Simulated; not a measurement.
Cell and atoms of liquid or glassy (it is in mid-quench) Si48O94: The frame is taken from the quench, at a set temperature of 2320 K (mean kinetic temperature of the ramp that ends there 2549 K), run with the CHGNet potential and a short-range wall. O atoms were pushed apart under 1.9 Å during the dynamics, to hinder bonds among them. The volume is set by the preparation, not predicted. It is a model cell: composition and starting density were chosen by hand, and all elements were melted together. Formal charges leave 4 electrons over. The stretch lasted under a few ps.

```yaml
crystal:
  lattice:
    - [12.84993, 0.00000, 0.00000]
    - [0.00000, 12.84993, 0.00000]
    - [0.00000, 0.00000, 12.84993]
  atoms:
    - { symbol: Si, position: [0.60195, 0.03687, 0.23152] }
    - { symbol: Si, position: [0.22911, 0.69100, 0.33531] }
    - { symbol: Si, position: [0.32512, 0.32632, 0.92456] }
    - { symbol: Si, position: [0.34532, 0.96843, 0.02056] }
    - { symbol: Si, position: [0.43673, 0.88061, 0.80849] }
    - { symbol: Si, position: [0.94673, 0.11083, 0.15038] }
    - { symbol: Si, position: [0.90714, 0.90372, 0.03511] }
    - { symbol: Si, position: [0.50510, 0.29634, 0.50208] }
    - { symbol: Si, position: [0.69506, 0.36927, 0.37298] }
    - { symbol: Si, position: [0.85948, 0.57266, 0.69147] }
    - { symbol: Si, position: [0.69514, 0.55967, 0.50922] }
    - { symbol: Si, position: [0.13735, 0.89434, 0.60405] }
    - { symbol: Si, position: [0.23534, 0.55022, 0.88463] }
    - { symbol: Si, position: [0.79315, 0.16827, 0.30273] }
    - { symbol: Si, position: [0.85680, 0.95333, 0.38585] }
    - { symbol: Si, position: [0.53449, 0.24086, 0.82129] }
    - { symbol: Si, position: [0.43901, 0.17736, 0.11291] }
    - { symbol: Si, position: [0.37409, 0.66868, 0.73191] }
    - { symbol: Si, position: [0.04445, 0.66262, 0.98297] }
    - { symbol: Si, position: [0.36257, 0.51885, 0.28129] }
    - { symbol: Si, position: [0.31257, 0.62693, 0.07485] }
    - { symbol: Si, position: [0.36138, 0.87736, 0.58893] }
    - { symbol: Si, position: [0.21245, 0.52103, 0.49900] }
    - { symbol: Si, position: [0.42760, 0.79481, 0.16866] }
    - { symbol: Si, position: [0.66984, 0.26520, 0.94008] }
    - { symbol: Si, position: [0.02998, 0.07856, 0.49768] }
    - { symbol: Si, position: [0.83870, 0.66687, 0.91374] }
    - { symbol: Si, position: [0.06086, 0.39033, 0.41039] }
    - { symbol: Si, position: [0.44846, 0.50720, 0.59983] }
    - { symbol: Si, position: [0.78610, 0.89954, 0.19003] }
    - { symbol: Si, position: [0.70772, 0.45868, 0.14614] }
    - { symbol: Si, position: [0.36289, 0.26993, 0.31580] }
    - { symbol: Si, position: [0.11943, 0.85853, 0.04213] }
    - { symbol: Si, position: [0.50608, 0.86144, 0.37861] }
    - { symbol: Si, position: [0.90293, 0.55917, 0.10895] }
    - { symbol: Si, position: [0.90424, 0.17585, 0.91419] }
    - { symbol: Si, position: [0.99869, 0.61600, 0.33240] }
    - { symbol: Si, position: [0.85714, 0.17708, 0.66215] }
    - { symbol: Si, position: [0.70577, 0.78672, 0.48290] }
    - { symbol: Si, position: [0.65561, 0.91645, 0.67924] }
    - { symbol: Si, position: [0.02979, 0.67604, 0.53955] }
    - { symbol: Si, position: [0.60454, 0.12728, 0.62475] }
    - { symbol: Si, position: [0.51947, 0.59534, 0.12413] }
    - { symbol: Si, position: [0.05329, 0.79606, 0.82232] }
    - { symbol: Si, position: [0.09906, 0.33902, 0.84349] }
    - { symbol: Si, position: [0.98226, 0.37387, 0.63748] }
    - { symbol: Si, position: [0.82365, 0.85094, 0.82934] }
    - { symbol: Si, position: [0.10987, 0.20283, 0.30301] }
    - { symbol: O, position: [0.10283, 0.87300, 0.90933] }
    - { symbol: O, position: [0.93749, 0.72103, 0.98116] }
    - { symbol: O, position: [0.11538, 0.14406, 0.42056] }
    - { symbol: O, position: [0.11376, 0.86647, 0.72363] }
    - { symbol: O, position: [0.86833, 0.93976, 0.91934] }
    - { symbol: O, position: [0.45384, 0.90406, 0.49167] }
    - { symbol: O, position: [0.04033, 0.30873, 0.30401] }
    - { symbol: O, position: [0.97992, 0.96959, 0.45317] }
    - { symbol: O, position: [0.09696, 0.35825, 0.71322] }
    - { symbol: O, position: [0.18095, 0.41596, 0.45376] }
    - { symbol: O, position: [0.06659, 0.00887, 0.61487] }
    - { symbol: O, position: [0.07586, 0.79737, 0.54122] }
    - { symbol: O, position: [0.40140, 0.92726, 0.91750] }
    - { symbol: O, position: [0.57283, 0.36263, 0.41486] }
    - { symbol: O, position: [0.46098, 0.37007, 0.59244] }
    - { symbol: O, position: [0.87337, 0.00945, 0.15333] }
    - { symbol: O, position: [0.32127, 0.40048, 0.29257] }
    - { symbol: O, position: [0.13161, 0.58949, 0.56034] }
    - { symbol: O, position: [0.68428, 0.40454, 0.25821] }
    - { symbol: O, position: [0.21920, 0.24083, 0.29533] }
    - { symbol: O, position: [0.81538, 0.85743, 0.30479] }
    - { symbol: O, position: [0.79252, 0.22240, 0.95138] }
    - { symbol: O, position: [0.52220, 0.10041, 0.15531] }
    - { symbol: O, position: [0.31617, 0.51325, 0.58750] }
    - { symbol: O, position: [0.71887, 0.18499, 0.68419] }
    - { symbol: O, position: [0.52611, 0.97888, 0.30461] }
    - { symbol: O, position: [0.61593, 0.80729, 0.40481] }
    - { symbol: O, position: [0.54877, 0.19701, 0.94806] }
    - { symbol: O, position: [0.74332, 0.47639, 0.42192] }
    - { symbol: O, position: [0.80911, 0.86048, 0.47550] }
    - { symbol: O, position: [0.86541, 0.07304, 0.36047] }
    - { symbol: O, position: [0.64259, 0.57800, 0.11500] }
    - { symbol: O, position: [0.41954, 0.29678, 0.83420] }
    - { symbol: O, position: [0.96819, 0.70051, 0.41519] }
    - { symbol: O, position: [0.39102, 0.93934, 0.70214] }
    - { symbol: O, position: [0.42490, 0.25800, 0.21558] }
    - { symbol: O, position: [0.89304, 0.13691, 0.80344] }
    - { symbol: O, position: [0.94556, 0.64944, 0.21192] }
    - { symbol: O, position: [0.24654, 0.91376, 0.54773] }
    - { symbol: O, position: [0.79120, 0.26892, 0.38499] }
    - { symbol: O, position: [0.66894, 0.12811, 0.28785] }
    - { symbol: O, position: [0.33853, 0.46241, 0.91121] }
    - { symbol: O, position: [0.00015, 0.49996, 0.39030] }
    - { symbol: O, position: [0.83573, 0.59980, 0.81094] }
    - { symbol: O, position: [0.92589, 0.79352, 0.78471] }
    - { symbol: O, position: [0.36671, 0.75837, 0.62207] }
    - { symbol: O, position: [0.05880, 0.12237, 0.21457] }
    - { symbol: O, position: [0.76210, 0.76572, 0.90735] }
    - { symbol: O, position: [0.93063, 0.65891, 0.63132] }
    - { symbol: O, position: [0.47285, 0.57880, 0.70072] }
    - { symbol: O, position: [0.37992, 0.29394, 0.03244] }
    - { symbol: O, position: [0.52778, 0.73002, 0.11651] }
    - { symbol: O, position: [0.23279, 0.91857, 0.05669] }
    - { symbol: O, position: [0.41657, 0.56910, 0.04256] }
    - { symbol: O, position: [0.74624, 0.56926, 0.63915] }
    - { symbol: O, position: [0.40553, 0.26688, 0.43204] }
    - { symbol: O, position: [0.01979, 0.91664, 0.08932] }
    - { symbol: O, position: [0.86210, 0.18849, 0.19586] }
    - { symbol: O, position: [0.55663, 0.54938, 0.53697] }
    - { symbol: O, position: [0.10950, 0.73067, 0.08617] }
    - { symbol: O, position: [0.66680, 0.01939, 0.60214] }
    - { symbol: O, position: [0.33199, 0.09651, 0.06385] }
    - { symbol: O, position: [0.76333, 0.90300, 0.74051] }
    - { symbol: O, position: [0.90201, 0.12592, 0.55342] }
    - { symbol: O, position: [0.81553, 0.58095, 0.02895] }
    - { symbol: O, position: [0.61556, 0.32445, 0.83521] }
    - { symbol: O, position: [0.42286, 0.76440, 0.80259] }
    - { symbol: O, position: [0.94839, 0.48150, 0.67531] }
    - { symbol: O, position: [0.69571, 0.35942, 0.04015] }
    - { symbol: O, position: [0.98946, 0.28352, 0.89433] }
    - { symbol: O, position: [0.21462, 0.60264, 0.99880] }
    - { symbol: O, position: [0.42759, 0.79128, 0.30801] }
    - { symbol: O, position: [0.48645, 0.53344, 0.25002] }
    - { symbol: O, position: [0.06509, 0.67195, 0.85522] }
    - { symbol: O, position: [0.74608, 0.67089, 0.47284] }
    - { symbol: O, position: [0.94549, 0.09895, 0.00491] }
    - { symbol: O, position: [0.83001, 0.47012, 0.17884] }
    - { symbol: O, position: [0.53265, 0.19359, 0.53622] }
    - { symbol: O, position: [0.56621, 0.90942, 0.78043] }
    - { symbol: O, position: [0.67456, 0.81184, 0.60156] }
    - { symbol: O, position: [0.42931, 0.91596, 0.12355] }
    - { symbol: O, position: [0.53091, 0.14740, 0.72081] }
    - { symbol: O, position: [0.26313, 0.66022, 0.80774] }
    - { symbol: O, position: [0.27491, 0.58701, 0.19679] }
    - { symbol: O, position: [0.88386, 0.29819, 0.67233] }
    - { symbol: O, position: [0.02429, 0.56345, 0.05988] }
    - { symbol: O, position: [0.12733, 0.64591, 0.34574] }
    - { symbol: O, position: [0.67912, 0.94310, 0.15720] }
    - { symbol: O, position: [0.14069, 0.47366, 0.88057] }
    - { symbol: O, position: [0.19536, 0.30712, 0.92358] }
    - { symbol: O, position: [0.29961, 0.60613, 0.39863] }
    - { symbol: O, position: [0.81897, 0.82064, 0.09564] }
    - { symbol: O, position: [0.32454, 0.75755, 0.11516] }
    - { symbol: O, position: [0.99203, 0.36494, 0.50896] }
```

Level of theory: PBE, scalar-relativistic without spin-orbit coupling (plane waves to 420 eV, PAW). Sampling: the zone centre alone; Fermi-Dirac width 0.1 eV; no spin polarisation.

Q: What static pressure (without the ions' kinetic part) does the frame have on this sampling and cutoff?

A: -1.71 GPa

Q: Predict the force on each atom.

A: 
```
atom     Fx      Fy     Fz
----  -----  ------  -----
Si1    0.78   -0.51  -3.06
Si2    7.34    7.34  -2.71
Si3    2.05    2.41  -0.48
Si4    0.78    0.63   5.89
Si5    3.38    4.67  -3.16
Si6    1.66    0.28  -2.89
Si7   -2.30    0.24   0.62
Si8   -2.66    8.73  -3.36
Si9    0.82   -0.82   1.46
Si10   1.34    0.16  -2.15
Si11  -1.07    0.22   2.70
Si12  -4.72    0.72   0.04
Si13   2.78   -2.16  -0.73
Si14  -0.09    0.21   0.92
Si15   2.67   -5.05   5.76
Si16  -7.60   -4.42  -1.03
Si17  -5.12    2.45  -3.66
Si18   0.62    2.21  -1.05
Si19   4.69   -1.31   3.62
Si20  -1.88    0.19  -0.53
Si21  -2.59    2.39   3.55
Si22   2.14    1.22  -0.06
Si23   6.10    3.73   1.79
Si24   1.98    3.26   0.76
Si25   1.56    2.69   4.01
Si26  -1.67   -2.58   2.76
Si27  -1.15   -1.34   3.88
Si28  -1.10   -0.16  -2.49
Si29   0.99   -2.56  -1.47
Si30   2.31   -0.38  -0.75
Si31  -0.43   -1.98  -2.92
Si32  -6.29    3.71   1.36
Si33   3.04   -1.59  -1.18
Si34  -1.15    2.99   0.34
Si35   2.53    0.32   5.14
Si36   1.36    3.51   0.99
Si37   0.36    0.12  -3.04
Si38  -2.49   -0.99   2.71
Si39   3.10    1.83   2.32
Si40  -1.37   -2.67   0.33
Si41  -2.15    2.69   0.12
Si42   3.34    2.88   1.02
Si43  -0.79    1.55   1.39
Si44   0.44    2.33  -3.84
Si45  -0.67    2.09   1.64
Si46   1.22   -3.36   0.48
Si47   0.83    0.72   2.92
Si48  -3.24   -2.41   0.67
O49   -0.52   -0.95   2.33
O50   -2.62    1.85  -0.79
O51   -2.35   -0.88   1.42
O52    0.07   -2.78   2.56
O53   -0.05   -1.39   0.17
O54   -1.18   -0.84   0.38
O55   -0.19    2.03   2.66
O56   -1.46   -0.89  -2.81
O57   -1.55   -1.22  -0.15
O58   -1.53   -3.12  -1.79
O59    1.79    1.16  -2.88
O60    0.76   -1.06   0.73
O61   -0.55    0.94   0.05
O62    1.74   -1.27   0.61
O63    0.21    2.99   1.19
O64   -1.86   -4.72  -0.18
O65    1.28    0.61   0.81
O66   -2.73    1.84   0.11
O67   -1.92   -0.30  -3.09
O68    8.47    0.77  -0.53
O69    0.73    1.91  -2.45
O70   -2.41    0.08  -0.33
O71    2.25   -0.82  -0.32
O72   -0.10    0.42  -1.41
O73    1.07   -0.69  -2.37
O74   -1.02   -3.55   3.63
O75   -2.27    0.52  -2.31
O76    3.06   -0.64  -0.14
O77   -0.27    0.75   2.56
O78    0.40    2.90  -0.17
O79   -2.66    2.96  -1.95
O80    1.00   -3.71   0.54
O81   -1.44   -0.91  -0.65
O82   -0.77   -0.43   3.96
O83   -1.14   -0.23  -1.02
O84    1.96   -2.31  -2.48
O85   -0.67   -1.92  -6.68
O86   -0.24   -2.82   1.68
O87    1.30    0.07   0.05
O88   -2.39    0.83  -1.05
O89    2.08    0.36   0.08
O90   -2.14    0.05  -1.42
O91   -0.13    1.11  -2.16
O92    0.42   -0.76   0.79
O93    1.73    0.43   0.62
O94   -0.65   -3.66   0.77
O95   -0.96   -0.03  -0.82
O96   -0.45    0.28  -1.55
O97    2.43    1.37  -2.33
O98   -3.04    1.81   2.15
O99    0.67   -1.79   1.54
O100  -1.15   -1.61   1.59
O101  -1.49   -0.01  -0.75
O102   3.13    0.14   1.13
O103  -1.19   -1.80  -2.19
O104  -2.42   -0.85  -1.95
O105   0.10    0.10   0.09
O106  -1.49    2.11   1.12
O107   2.05   -0.04  -1.45
O108  -0.46    3.24  -3.33
O109  -2.03   -0.98  -0.17
O110   2.61   -0.98  -0.51
O111   0.00    1.62  -0.25
O112   1.64    0.42   0.94
O113  -1.40    2.39  -5.33
O114   5.66    3.36   0.02
O115   0.18   -4.89   0.95
O116  -1.92    2.49   1.37
O117  -1.21    1.12   0.97
O118   1.48    0.55  -0.31
O119   0.97    0.92   0.01
O120   0.92    0.19  -2.43
O121  -0.70    1.54  -2.02
O122   1.15    0.00   0.37
O123  -0.91   -2.15  -0.78
O124   1.27    1.01   3.33
O125   2.64    1.55  -1.60
O126   5.45  -10.25   3.60
O127   0.69   -0.04  -1.34
O128  -2.44    0.89   1.81
O129  -0.87    0.09  -1.20
O130  -1.28    1.46   3.74
O131   1.37   -3.07  -0.80
O132   2.06   -1.67   0.66
O133   1.58    1.10  -0.49
O134  -1.64   -2.16  -1.05
O135  -9.44   -5.16  -0.47
O136  -4.18    3.29   1.60
O137  -3.40   -1.38  -2.07
O138   1.42   -2.33  -1.42
O139   1.52   -4.72   1.39
O140   1.85    2.17  -0.06
O141  -1.77   -4.38  -2.00
O142  -0.09   -1.81   3.14
```
(forces in eV/Å)
